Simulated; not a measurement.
F on the 1x1 (11-20) surface of corundum (cut with top plane 3 O), one in a 1x1 cell, started at the site 'top Al'

Host crystal: corundum, with a band gap (PBE, scalar-relativistic without spin-orbit coupling).

Method: r2SCAN, at the PBE geometry and the start's symmetry (plane waves to 500 eV, PAW).

Slab: 31 atoms, 6.6 Å thick at the start under the adsorbate (thin: gaps and levels are the slab's own); k 4x3x1, smearing 0.01 eV, dipole-corrected; single point; no symmetry held, on the structure that PBE left; spin-polarised, ending with about 1.0 μB a cell, mostly on one surface O atom; orders that need a larger cell were not tried, no spin-orbit, no U, no dispersion correction. The slab shows no gap over 0.04 eV on its mesh. The program's check for a lower electronic state was not made. At the end it is bonded to 2 Al. In PBE it is, or lies within 0.03 eV of, the lowest of the starts that converged; the order may differ at this level.

The adsorption energy against ½ F2(g) at the same level comes out as -2.76 eV and the work function of the top face is 7.25 eV. The change of the step from the bottom to the top vacuum level, against the clean slab comes out as 0.019 eV and the height of the binding atom over the mean of the host atoms within 0.3 Å of the top one is 0.705 Å. The nearest host atoms of the binding atom comes out as Al at 1.84 Å, Al at 1.90 Å, O at 2.43 Å, the caution is the clean host was not checked against rearrangement in a larger or rattled cell and the note comes out as in the relaxation the adsorbate left its starting site by 1.5 Å. The cost is very roughly 11 core-minutes.

A negative adsorption energy means that the adsorbate is more stable on the surface than in its reference.
